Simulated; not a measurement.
Input and output of a self-consistent single point for Rb2CuF6 (Fm-3m, 9 atoms in the cell) (unnamed code).

Method of the run: LDA (PW92), default PAW files made with PBE (plane waves; the unnamed code).

```
CELL_PARAMETERS angstrom
      0.00000     4.19405     4.19405
      4.19405     0.00000     4.19405
      4.19405     4.19405     0.00000
ATOMIC_POSITIONS crystal
  Rb 0.25000 0.25000 0.25000
  Rb 0.75000 0.75000 0.75000
  Cu 0.00000 0.00000 0.00000
  F  0.78206 0.21794 0.21794
  F  0.21794 0.78206 0.78206
  F  0.21794 0.78206 0.21794
  F  0.78206 0.21794 0.78206
  F  0.21794 0.21794 0.78206
  F  0.78206 0.78206 0.21794
```
Moments meant for the start (each program seeds them in its own way; μB, in the order of the atoms Rb Rb Cu F F F F F F): 0.0 0.0 1.0 0.0 0.0 0.0 0.0 0.0 0.0.

Reference input (self-consistent single point, DFT, LDA (PW92), plane waves, default PAW files made with PBE): basis.ecutwfc = 420 eV; kpoints.mp_grid.grid = 8 8 8; hamiltonian.xc = lda; hamiltonian.pseudopotentials = {kind: paw} (the program's default PAW files); magnetization.spin_polarized = true; scf.occupations.method = cold; scf.occupations.width = 0.05 eV. This run's input differs from it in these lines:

Unnamed-code input:
```diff
@@ -19,3 +19,3 @@
 kpoints:
-  mp_grid: { grid: [8, 8, 8] }
+  mp_grid: { grid: [6, 6, 6] }
 hamiltonian:
@@ -26,3 +26,3 @@
 scf:
-  occupations: { method: cold, width: 0.05 }
+  occupations: { method: cold, width: 0.3 }
 output:
```

Log, with long lists cut:

```
SCF iter   1: F=—  HF=-17670.044996 eV  |F-HF|=—  |Δ(HF+E_count)|=         —  Δρ=1.12e-1 (↑7.45e-2 ↓1.12e-1)  dr2=3.61e1  dr2_m=1.67e0  M=0.335 μB ∫|m|=0.352 μB  β_m=0.30  ethr=3.10e-3  ⟨swp⟩=7.6  Hψ=6583  notcnv=0
all-band conjugate gradients solve this SCF's bands
preconditioner: auto → Kerker (q_TF=auto, 2.459 Å⁻¹)
spin=Collinear: Kerker preconditioning applied to the charge; magnetization (m = ρ↑ − ρ↓) channel mixes plain (no charge-response kernel on spin).
   [... lines left out ...]
SCF iter  13: F=—  HF=-17660.802967 eV  |F-HF|=—  |Δ(HF+E_count)|=   5.85e-7  S|Δr|=    0.00e0  Δρ=6.24e-6 (↑5.65e-6 ↓6.24e-6)  dr2=2.28e-7  dr2_m=7.16e-10  M=0.981 μB ∫|m|=1.039 μB  β_m=1.00  ethr=1.71e-9  ⟨swp⟩=2.5  Hψ=2204  notcnv=0  defer=70
SCF iter  14: F=-17660.802967 eV  HF=-17660.802967 eV  |F-HF|=4.54e-9  |Δ(HF+E_count)|=   7.93e-8  S|Δr|=    0.00e0  Δρ=8.65e-7 (↑8.65e-7 ↓5.77e-7)  dr2=3.13e-9  dr2_m=1.22e-10  M=0.981 μB ∫|m|=1.039 μB  ethr=1.27e-10  ⟨swp⟩=13.5  Hψ=6926  notcnv=0
SCF 1 converged in 14 iterations: F = -17660.802967 eV  dr2 = 3.13e-9
Stability not checked (fill_not_monotonic)
Magnetization: 0.9811 μB (39.9906 up, 39.0094 down)
Absolute magnetization: 1.0383 μB (∫|ρ↑−ρ↓|, with the PAW one-centre terms)
Spin contamination: 0.0028 ħ² per cell (⟨S²⟩ above its minimum at these occupations)
Per-site moments (μB) at R_I (Å): [(-0.00021046567011645282, 1.2283462515809538), (-0.0002104656701165857, 1.2283462515809536), (0.4681642944931526, 0.7540922870249999), (0.0788032312034912, 0.7540922870249999), (0.07880323120349118, [...]
Free energy (F): -17660.802967 eV
Internal energy: -17660.715094 eV  (E = F + TS)
   [... lines left out ...]
Fermi energy:    1.846862 eV
   [... lines left out ...]
  atom   9  F     -0.00000000     0.00000000     0.33641925
--- Stress (GPa, compression-positive) ---
       -3.300222       0.000000       0.000000
       -0.000000      -3.300222      -0.000000
       -0.000000       0.000000      -3.300222
  P = ⅓ Tr σ = -3.3002 GPa (-33.002 kbar)
  The stress holds the Pulay correction. Without it, at fixed plane waves, as pw.x and ABINIT print it: P = -4.0341 GPa
```

The run converged in 14 iterations. Against the reference run the free energy goes down by 5.3 meV/atom, the pressure hardly changes (-3.37 to -3.30 GPa), the largest force moves little (0.330 to 0.336 eV/Å) and the size of the net moment stays at 0.11 μB/atom.

The starting cell comes from a database of computed structures (which also holds hypothetical and non-ambient phases and stackings), without a prior relaxation at this level. With one magnetic atom in the cell only a parallel order is possible. With a pressure of about -3 GPa the cell is away from its equilibrium volume at this level. The unnamed code's pressure includes its estimate of the finite-basis (Pulay) stress. Without the estimate this run gives -4.03 GPa.
